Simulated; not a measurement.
Take SnSe in the GeS type structure (space group Pnma, No. 62; a = 11.492 Å, b = 4.169 Å, c = 4.385 Å; layered, stacked along the Cartesian x axis) as the base.

Level of theory: PBE-D3(BJ) (plane waves to 420 eV, PAW, no spin-orbit coupling), earlier PAW set.

Before the change:

- Density: 6.25 g/cm³
- Shortest interatomic distance: 2.766 Å

One thing is altered: Ir takes the place of Sn on all its sites; the structure is relaxed again.

Tabulated Pauling electronegativity and covalent radius: Sn 1.96, 1.39 Å; Ir 2.20, 1.41 Å.

**Question.** Estimate the effect on the density.

**Answer.** The density goes up by 6.43 g/cm³ to 12.68 g/cm³.

**Question.** What does the calculation give for the shortest interatomic distance after the change?

**Answer.** The shortest interatomic distance shrinks by 0.359 Å, from 2.766 Å to 2.407 Å.

Stability against distortions was not tested. As relaxed here, IrSe is a hypothetical phase, not in the database extracts checked. All final runs are without spin polarisation. IrSe changed shape or symmetry markedly on relaxing and may have left the parent's structure type. The program warned that a D3 coordination switch lies within reach, so dispersion energies are less smooth here.

The program is an electronic-structure code.
